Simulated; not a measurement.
**NH3 and H2O on TiCl4 fragments on beta-cristobalite SiO2(111) with single silanols**

Model: beta-cristobalite SiO2(111) with single silanols, 2x2 cell, lowest Si atoms H-capped and held; cell 10.3 x 10.3 Å at 60°; in-plane lattice constant set by hand; about 7 Å thick over the host's atoms, 24 atoms held. Calculation: PBE-D3(BJ) (plane waves to 420 eV, PAW). k mesh 1 x 1 x 1. The slab states were run without spin polarisation. No Hubbard U. Slab thickness, cell and mesh are as stated and are not converged limits. Electronic energies at 0 K: ends relaxed, saddle points by climbing-image NEB or a search from the band's top, no zero-point energy. A partial Hessian shows a single imaginary mode at some tops; for the others the saddle order is not shown. The ends were relaxed from one prepared geometry each.

| step | adsorption (eV) | barrier (eV) | reaction energy (eV) | product desorption (eV) | outcome |
|---|---|---|---|---|---|
| NH3 attacks the fragment of TiCl4 (once exchanged) and HCl forms, starting from the surface left by an earlier step (TiCl4 exchanges a ligand with a surface O-H group and HCl forms), after HCl has left | - | - | 1.42 | 0.37 | no image lies above the higher end, though the path has a well on the way (the band was stopped at a force of 0.3 eV/Å with its images more than 2 Å apart, so a barrier may be missed); reaction energy +1.42 eV |
| H2O attacks the fragment of TiCl4 (twice exchanged) and HCl forms, starting from the surface left by an earlier step (the surface fragment of TiCl4 exchanges a second ligand with a neighbouring O-H group), after HCl has left | - | - | 0.24 | 0.41 | the path may have more than one step: it dips on the way, to +0.08 eV against the start (images of an unfinished band, not relaxed states, so the dip and the small top before it may not be real), and its highest point lies 0.79 eV over the start, 0.79 eV over the lowest state before it and 0.55 eV over the lowest state after it; reaction energy between the relaxed ends +0.24 eV (the top comes from a saddle search, the energies along the path from an unfinished band) |

A negative sign marks an exothermic change. Adsorption energies are against the free molecule and the surface state that the step starts from.

The cristobalite slab is an idealised model of a hydroxylated silica surface, not a relaxed bulk phase.
